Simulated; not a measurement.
Take GeS in the GeS type structure (space group Pnma, No. 62; a = 10.097 Å, b = 3.644 Å, c = 4.019 Å; layered, stacked along the Cartesian x axis) as the base.

Method: DFT with PBEsol-D3(BJ), PAW potentials and a 420 eV plane-wave cutoff, scalar-relativistic without spin-orbit coupling.

Base values:

The pressure is 0.00 GPa.

Perturbation: an isotropic linear strain of +1.35 %; the atoms relax in the strained cell.

Task: How does this affect the largest internal atomic displacement, pressure and energy relative to the base?

Result: The largest internal atomic displacement amounts to 0.030 Å; the pressure (mean of the normal stresses, compression positive) goes from zero to -1.53 GPa; the energy grows by 4.1 meV/atom.

No phonon test of stability was made. The program warned that a D3 coordination switch lies within reach, so dispersion energies are less smooth here.
